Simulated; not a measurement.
```yaml
crystal:
  lattice:
    - [4.07765, 0.00000, 0.00000]
    - [0.00000, 4.07765, 0.00000]
    - [0.00000, 0.00000, 10.71812]
  atoms:
    - { symbol: Si, position: [0.00000, 0.00000, 0.00013] }
    - { symbol: Si, position: [0.50000, 0.00000, 0.12186] }
    - { symbol: Si, position: [0.50000, 0.50000, 0.24420] }
    - { symbol: Si, position: [0.00000, 0.50000, 0.36651] }
    - { symbol: Si, position: [0.00000, 0.00000, 0.48885] }
    - { symbol: Si, position: [0.50000, 0.00000, 0.61058] }
    - { symbol: Ge, position: [0.50000, 0.50000, 0.73807] }
    - { symbol: Ge, position: [0.00000, 0.50000, 0.87264] }
```

These are PBE (plane waves to 420 eV, PAW) values and carry that method's errors. No spin–orbit coupling; PBE gaps are too small against experiment. Its k-point mesh 8×8×3, Fermi–Dirac width 0.01 eV.

This cell holds two materials in layers. Name them, and give its gap.

A (001) superlattice of 3 double layers of Si and 1 of Ge (both in the zinc blende type), in-plane lattice that of Ge; the cell holds Si6Ge2.
The strain of bulk Si held on this lattice, in plane and along the normal comes out as +5.42 %, then -4.19 % and the superlattice has no gap in PBE: over the mesh and listed points off it, the valence and conduction bands overlap by about 0.04 eV.
